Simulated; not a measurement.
## Li(Nb,Ta)O3: Li2NbTaO6

A 40-atom cell of Li(Nb,Ta)O3 started in the LiNbO3 type structure, site fractions Nb 0.500, Ta 0.500, short-range order 0.00 in the first shell of the mixed sites (0 is random, a negative value favours unlike neighbours), space group Cc at the end.

The mixing enthalpy is taken against the end members in the LiNbO3 type (R3c, the stable form of both LiNbO3 and LiTaO3 at room temperature), relaxed in the same cell and mesh.

Methods: PBE (plane waves to 420 eV, PAW); PBE with spin-orbit coupling (plane waves to 420 eV, PAW). Geometries and values that name no level are of the first. Values not marked SOC have no spin–orbit coupling; the runs are not spin-polarised; PBE gaps are too small against experiment. Its k-point mesh 3×3×3, Fermi–Dirac width 0.01 eV.

```
Item                                                                                                   Result
----------------------------------------------------------  -------------------------------------------------
volume per atom                                                                                      10.86 Å³
Li–O bonds                                                       2.180 Å on average, from 2.062 to 2.304 (48)
Li–Ta distances                                                  3.214 Å on average, from 3.032 to 3.441 (28)
Li–Nb distances                                                  3.213 Å on average, from 3.056 to 3.408 (28)
Nb–O bonds                                                       2.017 Å on average, from 1.877 to 2.161 (24)
mixing enthalpy per site of the mixed sublattice                                                        5 meV
departure of the mean lattice parameter from Vegard's line  under 0.15 %, inside the noise of the relaxations
PBE gap over the mesh and listed points off it                                                        3.57 eV
PBE+SOC gap over the mesh and listed points off it                                                    3.57 eV
```

```xyz
40
Lattice="0.0000 -5.9937 -4.6548 -5.1902 2.9966 -4.6545 5.1907 2.9969 -4.6548" Properties=species:S:1:pos:R:3 pbc="T T T"
Li    -2.5908    -1.5054    -8.5388
Li     2.5998    -1.5042    -8.5479
Li    -0.0025     3.0045    -8.5717
Li    -0.0055     0.0021    -3.9087
Li     2.5872     1.4970    -6.2444
Li    -2.5879     1.4973    -6.2204
Li     0.0081    -2.9972    -6.2115
Li    -0.0043     0.0036   -10.8907
Nb     2.6044     1.5191    -9.3065
Ta    -2.5886     1.5170    -9.2547
Ta    -0.0079    -3.0178    -9.2435
Nb    -0.0063    -0.0200   -13.9493
Ta    -2.5810    -1.4813   -11.5707
Ta     2.5824    -1.5134   -11.5823
Nb    -0.0131     2.9786   -11.6338
Nb     0.0139     0.0156    -6.9672
O      1.9679    -3.0402    -5.5398
O      1.9591    -0.0331   -10.2020
O      4.5434     1.4609    -5.5410
O     -0.6364     1.4475    -5.5334
O     -1.0237    -1.6867   -10.1952
O     -1.0160    -4.6717    -5.5364
O     -3.5995    -0.1655    -5.5389
O      1.5801    -0.1789    -5.5455
O     -3.5463     3.2120    -5.5477
O      1.6485     3.2270    -5.5412
O     -0.9358     1.7226   -10.1876
O     -0.9406    -1.2945    -5.5383
O      0.9487     1.7300    -3.2131
O      0.9452     4.7146    -7.8728
O      3.5340     0.2034    -7.8665
O     -1.6527     0.2187    -7.8637
O     -1.9702     2.9525    -7.8684
O     -1.9599    -0.0507    -3.2055
O     -4.5397    -1.5352    -7.8656
O      0.6356    -1.5315    -7.8753
O      3.6187    -3.1693    -7.8610
O     -1.5736    -3.1811    -7.8670
O      1.0080    -1.6800    -3.2199
O      1.0067     1.3285    -7.8683
```
